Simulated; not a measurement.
SiS2 (Ibam, No. 72)

Level of theory: r²SCAN (plane waves, PAW).

Settings: plane-wave cutoff 500 eV, 10×10×10 k mesh, Fermi–Dirac smearing 0.05 eV, scalar-relativistic PAW data made under PBE.

Cell (relaxed at this level):

```cif
data_S4Si2
_chemical_formula_sum 'Si2 S4'
_space_group_name_H-M_alt 'P 1'
_space_group_IT_number 1
_cell_length_a 6.37055
_cell_length_b 6.37055
_cell_length_c 6.37055
_cell_angle_alpha 128.399
_cell_angle_beta 125.809
_cell_angle_gamma 78.099
loop_
_space_group_symop_operation_xyz
  'x, y, z'
loop_
_atom_site_label
_atom_site_type_symbol
_atom_site_fract_x
_atom_site_fract_y
_atom_site_fract_z
_atom_site_occupancy
Si1 Si 0.00000 0.75000 0.75000 1
Si2 Si 0.00000 0.25000 0.25000 1
S1 S 0.68558 0.88523 0.80035 1
S2 S 0.08488 0.38523 0.69965 1
S3 S 0.91512 0.61477 0.30035 1
S4 S 0.31442 0.11477 0.19965 1
```

```
Item                           Result
--------  ---------------------------
band gap  3.31 eV (on the SCF k mesh)
```

Note: the volume lies 8 % above that of the published cell.

Computed values are for the static lattice.

Cost on a shared machine: about 6 core-minutes (a rough figure).
